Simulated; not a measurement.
For Be₅Au (F-43m, No. 216), RPBE (PAW) gives:

| Property | Value |
|---|---|
| lattice parameter a | 6.159 Å |
| cohesive energy | 3.36 eV/atom |
| enthalpy of formation | -0.082 eV/atom |

Task: What does r²SCAN-D4 (plane waves, PAW) give for the same quantities?

Result: 
- lattice constant a: 6.082 Å (drops by 1.3 %)
- cohesive energy: 3.90 eV/atom (rises by 0.54 eV/atom)
- formation enthalpy: -0.088 eV/atom (moves by -0.006 eV/atom)

Changes are worked out from the printed values.

Unless a cell is named, each level is at its own relaxed cell (RPBE 9.74, r²SCAN-D4 9.37 Å³/atom).

Levels without +SOC leave out spin–orbit coupling, which shifts energies and cells of such heavy elements.

The program's density-functional and Hartree–Fock values are scalar-relativistic unless marked +SOC, with PAW data made under PBE.
